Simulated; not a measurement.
C (model structure, P1, No. 1, 8 atoms in the cell) was calculated with LDA (plane waves, PAW).

Settings: plane-wave cutoff 520 eV, 14×12×12 k mesh (along the axes of the cell as run), Fermi–Dirac smearing 0.05 eV, scalar-relativistic PAW data made under PBE.

Computed at the level's own relaxed cell.

```xyz
8
Lattice="4.2158 0.9418 -0.4653 2.5335 4.2877 -0.0228 -0.2488 0.1837 4.7872" Properties=species:S:1:pos:R:3 pbc="T T T"
C      3.4347     1.9246     3.0684
C      1.9914     0.8579     1.5673
C      3.9194     3.2044     3.4050
C      4.5041     4.3400     3.9769
C      0.9709     1.9088     1.6489
C      4.9164     4.1879     0.6340
C      2.5190     0.8647     2.9968
C      4.2706     2.6161     2.2077
```

Task: List the 22 lowest band energies at Γ above −25 eV (eV, relative to the valence band maximum), grouping those that round alike.

Result: At Γ: -20.14, -17.32, -14.91, -14.43, -12.47, -10.77, -9.76, -8.68, -7.41, -6.80, -5.65, -4.98, -4.73, -3.11, -2.89, -0.90, 0.33, 1.51, 3.25, 4.71, 5.65, 6.68.

A model structure was made by putting elements into a prototype or built by hand; it is no filed structure and need not be a known phase.
